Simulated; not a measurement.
Adsorption energy and surface dipole of H on the 1x1 (0001) surface of hexagonal WC (cut with top plane W), one in a 2x2 cell, started at the site 'hollow W-W-W', worked from the runs' numbers; total energies count from the potentials' own zero.

Host crystal: hexagonal WC, a metal or without a clear band gap (PBE).

These are PBE (plane waves to 420 eV, PAW) values and carry that method's errors.

Slab: 29 atoms, 8.4 Å thick at the start under the adsorbate (thin: gaps and levels are the slab's own); k 6x6x1, smearing 0.1 eV, dipole-corrected; 12 atoms held, the rest relaxed; held to the start's symmetry, so lower structures may exist; no spin, no spin-orbit, no U, no dispersion correction. At the end it is bonded to 3 W. In PBE it is, or lies within 0.03 eV of, the lowest of the starts that converged.

| quantity | value |
|---|---|
| slab with the adsorbate | -169176.397 eV |
| clean slab, same cell and mesh | -169159.634 eV |
| reference, ½ H2(g) | -15.872 eV |
| area of the cell | 29.58 Å² |
| change of the step from the bottom to the top vacuum level | -0.335 eV |

Question: What is the adsorption energy against this reference?

Answer: E(slab + adsorbate) − E(slab) − E(reference) = -0.89 eV, so in this state the adsorbate is more stable than in the reference, at a coverage of 3.38 a nm².

Question: What dipole does adsorption add to the slab along the outward normal (Helmholtz relation, ε₀ = 0.005526 e/(V·Å))?

Answer: p = −ε₀·A·ΔV = 0.055 e·Å = 0.26 D; its positive end points to the vacuum, which lowers the vacuum level.
